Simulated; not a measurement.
**Several settings converged on the (100) slab of Al2HgS4 (cut from a parent of space group no. 82; 14 atoms in the cell)**

```
CELL_PARAMETERS angstrom
      5.54795     0.00000     0.00000
      0.00000    10.19475     0.00000
      0.00000     0.00000    19.35740
ATOMIC_POSITIONS crystal
  Al 0.00000 0.25000 0.42835
  Al 0.50000 0.00000 0.42835
  Hg 0.00000 0.00000 0.57165
  S  0.78072 0.36464 0.63838
  S  0.26718 0.13536 0.36550
  S  0.21928 0.36464 0.50492
  S  0.73282 0.13536 0.49120
  Al 0.50000 0.75000 0.57165
  Al 0.00000 0.50000 0.57165
  Hg 0.50000 0.50000 0.42835
  S  0.28072 0.86464 0.49508
  S  0.76718 0.63536 0.50880
  S  0.71928 0.86464 0.36162
  S  0.23282 0.63536 0.63450
```

Base method: LDA (PW92), default PAW files made with PBE (plane waves).

Base settings: basis.ecutwfc = 30.9 Ry; kpoints.mp_grid.grid = 3 2 1; hamiltonian.xc = lda; hamiltonian.pseudopotentials = {kind: paw} (the program's default PAW files); scf.occupations.method = fermi_dirac; scf.occupations.width = 0.0037 Ry.

The count of work is k-points × plane waves × bands × iterations; it is no time. Core times come from one kind of shared machine, to one figure; runs under 30 s give none.

**The vacuum**

The mesh stays at the base's, so the ladder's end is converged at best in this setting alone.

Only quantities that move along the ladder and can be compared are tabulated.

```tsv
vacuum between outermost atoms (Å)	free energy less the last step's (meV/atom)	largest difference of a force vector from the last step's (eV/Å)	count of work / last
3.0	-43.07	0.308	0.17
4.0	-11.61	0.074	0.22
5.0	-3.77	0.023	0.27
6.0	-1.49	0.009	0.29
7.0	-0.69	0.004	0.32
8.0	-0.34	0.002	0.34
10.0	-0.08	0.001	0.43
12.0	-0.01	0.001	0.45
14.0	-0.01	0.002	0.55
17.0	0.01	0.001	0.63
20.0	0.01	0.001	0.72
25.0	0.01	0.001	0.78
30.0	0.00	0.000	1.0
```

Smallest vacuum between outermost atoms (Å) that holds the forces within 0.02 eV/Å of the last step, with all finer ones: 6.0, at 0.29 of the last step's count of work; the step before is off by 0.023 eV/Å.

Smallest vacuum between outermost atoms (Å) that holds the free energy within 2 meV/atom of the last step, with all finer ones: 6.0, at 0.29 of the last step's count of work; the step before is off by 3.8 meV/atom.

**The k-point mesh**

Only quantities that move along the ladder and can be compared are tabulated.

```csv
kpoints.mp_grid.grid,free energy less the last step's (meV/atom),largest difference of a force vector from the last step's (eV/Å),count of work / last,core time / last (rough)
1 1 1,-3.31,0.423,0.030,–
2 1 1,2.08,0.143,0.060,–
3 2 1,-0.51,0.017,0.11,0.10
4 2 1,-0.51,0.010,0.15,0.10
5 3 1,-0.10,0.002,0.17,0.1
6 4 1,-0.04,0.002,0.30,0.2
7 4 1,0.00,0.000,0.30,0.2
8 5 1,0.01,0.000,0.38,0.2
10 5 1,0.00,0.000,0.45,0.4
11 6 1,0.00,0.000,0.60,0.4
13 7 1,0.00,0.000,0.70,0.5
15 9 1,0.00,0.000,1.0,1
```

Coarsest kpoints.mp_grid.grid that holds the forces within 0.005 eV/Å of the last step, with all finer ones: 5 3 1, at 0.17 of the last step's count of work and about 0.1 of the last step's time; the step before is off by 0.010 eV/Å.

Coarsest kpoints.mp_grid.grid that holds the free energy within 1 meV/atom of the last step, with all finer ones: 3 2 1, at 0.11 of the last step's count of work and about 0.10 of the last step's time; the step before is off by 2.1 meV/atom.

**The plane-wave cutoff**

The mesh stays at the base's, so the ladder's end is converged at best in this setting alone.

Only quantities that move along the ladder and can be compared are tabulated.

```csv
basis.ecutwfc,free energy less the last step's (meV/atom),largest difference of a force vector from the last step's (eV/Å),count of work / last,core time / last (rough)
15.4 Ry,1280.43,0.157,0.12,–
18.4 Ry,286.00,0.122,0.15,–
21.7 Ry,47.37,0.019,0.19,–
26.1 Ry,4.18,0.004,0.27,–
30.9 Ry,0.89,0.001,0.35,0.4
37.1 Ry,0.40,0.001,0.47,0.4
46.3 Ry,0.08,0.000,0.65,0.5
61.7 Ry,0.00,0.000,1.0,1
```

Coarsest basis.ecutwfc that holds the free energy within 1 meV/atom of the last step, with all finer ones: 30.9 Ry, at 0.35 of the last step's count of work and about 0.4 of the last step's time; the step before is off by 4.2 meV/atom.

Coarsest basis.ecutwfc that holds the forces within 0.005 eV/Å of the last step, with all finer ones: 26.1 Ry, at 0.27 of the last step's count of work; the step before is off by 0.019 eV/Å.

On the base run: the starting cell comes from a database of computed structures (which also holds hypothetical and non-ambient phases and stackings), without a prior relaxation at this level. The slab is cut from that crystal, and its faces are unrelaxed. Its lattice was rescaled by up to half a per cent. Spin polarisation is off, though cut faces can carry moments. In the base run, forces exceed 1 eV/Å.

Left out of this page: 1 run of the series outside the window shown, repeating another row's setting, or not comparable.

Keys are those of the program.
